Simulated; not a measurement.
What biaxial strain +1.25 %, plane normal [111], relaxed out of plane does to GaP

Start from GaP in the zinc blende structure (space group F-43m, No. 216; a = 5.451 Å). Axes: x, y, z lie along the cube axes.

The change: biaxial strain +1.25 %, plane normal [111], relaxed out of plane (Cartesian); in-plane vectors clamped, the third vector and the atoms free.

Method: r2SCAN (PAW, no spin-orbit coupling). Γ-centred 10×10×10 mesh, Fermi–Dirac width 0.05 eV.

| quantity | base | changed | shift |
|---|---|---|---|
| volume per atom | 20.25 Å³ | 20.65 Å³ | +0.40 Å³ |
| space group | F-43m (No. 216) | R3m (No. 160) | – |
| shortest interatomic distance | 2.360 Å | 2.363 Å | +0.0020 Å |
| energy relative to the base (free energy F) | 0 meV/atom | +4.0 meV/atom | +4.0 meV/atom |
| pressure (mean of the normal stresses, compression positive) | 0.00 GPa | -1.65 GPa | -1.65 GPa |
| band gap | 1.85 eV | 1.71 eV | -0.134 eV |
| gap character | – | indirect, Γ → T | – |
| smallest direct gap | 2.36 eV | 2.09 eV | -0.27 eV |
| electron mass | 1.1 mₑ along k, 0.23 mₑ across (off the special points) | 1.7 mₑ along k, 0.14 mₑ across (at T, which is the base's L along [111]) | – |
| hole mass | – | 0.092 mₑ out of plane, 0.81 mₑ in plane (at Γ) | – |
| valence-band top at Γ (three highest levels, from the VBM) | 0.00, 0.00, 0.00 eV | 0.00, -0.13, -0.13 eV | – |
| valley order (the lowest conduction-band minima on the path, energy above the VBM, named in the base's zone) | a point along ⟨100⟩, about 1.0 Å⁻¹ from Γ 1.85 eV; L along ⟨111⟩ 2.04 eV; Γ 2.36 eV | L along [111] 1.71 eV; a point along [001], about 1.0 Å⁻¹ from Γ 1.78 eV; L along [1-1-1] 1.95 eV; Γ 2.09 eV | – |
| out-of-plane strain | – | -0.51 % | – |
| ratio −ε⊥/ε∥ | – | 0.41 | – |
| mean in-plane stress (compression positive) | – | -2.5 GPa | – |

Final structure (turned so that z lies along the plane normal):

```
CELL_PARAMETERS angstrom
      3.90284     0.00000     0.00000
      1.95142     3.37996     0.00000
      1.95142    -1.12665     3.13123
ATOMIC_POSITIONS crystal
  Ga 0.00150 0.99925 0.99775
  P  0.49850 0.25075 0.75225
```

Effective masses come from finite differences of ±0.01 Å⁻¹. Along k means along the line from Γ to the band edge. Stability against distortions was not tested. Labels are those of the standard path for the cell's own space group.
